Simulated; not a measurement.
Consider the formation energy of the neutral Ni_Ge in Ge (diamond, Fd-3m). Reaction: 63 Ge (diamond) + Ni (fcc) → cell A.

Cell A: a supercell of 64 sites of Ge (diamond, Fd-3m) with Ni on a Ge site (4 Ge at 2.32 Å); spin state with PBE: no moments, k-point mesh 2×2×2.
```xyz
64
Lattice="11.5226 0.0000 0.0000 0.0000 11.5226 0.0000 0.0000 0.0000 11.5226" Properties=species:S:1:pos:R:3 pbc="T T T"
Ge     0.0000     0.0000     0.0000
Ge    10.0817     1.4409    10.0817
Ge    -0.0013     2.8833     8.6393
Ge    10.0755     4.3173     1.4471
Ge     8.6393    11.5239     8.6393
Ge     1.4409     1.4409     1.4409
Ge     8.6393     2.8833    -0.0013
Ge     1.4471     4.3173    10.0755
Ge    11.5226    11.5226     5.7613
Ge    10.0755     1.4471     4.3173
Ge    11.5239     2.8833     2.8833
Ge    10.0714     4.3242     7.1984
Ge     8.6393    -0.0013     2.8833
Ge     1.4471     1.4471     7.2053
Ge     8.6153     2.9073     5.7518
Ge     1.4512     4.3242     4.3242
Ge    11.5226     5.7613    11.5226
Ge    10.0755     7.2053    10.0755
Ge    11.5239     8.6393     8.6393
Ge    10.0817    10.0817     1.4409
Ge     8.6153     5.7708     8.6153
Ge     1.4471     7.2053     1.4471
Ge     8.6393     8.6393    11.5239
Ge     1.4409    10.0817    10.0817
Ge     0.0000     5.7613     5.7613
Ge    10.0714     7.1984     4.3242
Ge    -0.0013     8.6393     2.8833
Ge    10.0755    10.0755     7.2053
Ge     8.6153     5.7518     2.9073
Ge     1.4512     7.1984     7.1984
Ge     8.6153     8.6153     5.7708
Ge     1.4471    10.0755     4.3173
Ge     5.7613    11.5226    11.5226
Ge     4.3173     1.4471    10.0755
Ge     5.7518     2.9073     8.6153
Ge     4.3242     4.3242     1.4512
Ge     2.8833    -0.0013     8.6393
Ge     7.2053     1.4471     1.4471
Ge     2.8833     2.8833    11.5239
Ge     7.1984     4.3242    10.0714
Ge     5.7613     0.0000     5.7613
Ge     4.3242     1.4512     4.3242
Ge     5.7708     2.9073     2.9073
Ge     4.4240     4.4240     7.0986
Ge     2.8833    11.5239     2.8833
Ge     7.1984     1.4512     7.1984
Ge     2.9073     2.9073     5.7708
Ge     7.0986     4.4240     4.4240
Ge     5.7613     5.7613     0.0000
Ge     4.3242     7.1984    10.0714
Ge     5.7708     8.6153     8.6153
Ge     4.3173    10.0755     1.4471
Ge     2.9073     5.7518     8.6153
Ge     7.1984     7.1984     1.4512
Ge     2.8833     8.6393    -0.0013
Ge     7.2053    10.0755    10.0755
Ni     5.7613     5.7613     5.7613
Ge     4.4240     7.0986     4.4240
Ge     5.7518     8.6153     2.9073
Ge     4.3242    10.0714     7.1984
Ge     2.9073     5.7708     2.9073
Ge     7.0986     7.0986     7.0986
Ge     2.9073     8.6153     5.7518
Ge     7.1984    10.0714     4.3242
```

Reference: Ge (diamond, Fd-3m), 64 atoms in the cell, the relaxed perfect crystal repeated, atoms not moved again, k-point mesh 2×2×2 on the run's own vectors.

Reference: Ni (fcc, Fm-3m), 1 atom in the cell; spin state with PBE: net moment 0.6 μB a cell, k-point mesh 30×30×30 on the run's own vectors. Conventional cell: a = b = c = 3.521 Å, α = β = γ = 90.00°.

Computed with an electronic-structure code (plane waves, PAW), the program's default PAW set, cutoff 500 eV. The structures are at rest with PBE, within the held lattices; other levels are single points on them. Neutral cells; Fermi-Dirac smearing of at most 0.10 eV in the solids, energies taken to zero width. The lattices are those relaxed with PBE, so at other levels the solids can be strained. Larger cells are relaxed from a start prepared with the learned potential CHGNet till forces fall under 0.03 eV/Å, which some starts already meet. A dispersion term (D3(BJ), or D4 for r2SCAN) was computed beside these levels and is taken off wherever the name lacks it. No zero-point or thermal terms. The structures are the rest points that the relaxations reached, not proven lowest. Spin states are those reached from the starting moments, not proven ground states. Values are for these cell sizes. Mesh and cell size may move defect energies by 0.1 eV or more. Cell A has symmetry P-43m within 0.02 Å and got no random move, so less symmetric positions, which may lie lower, weren't tried.

Give the value at the level r2SCAN.

1.25 eV, for 63 Ge (diamond) + Ni (fcc) → cell A.

The program is a code for electronic structure.
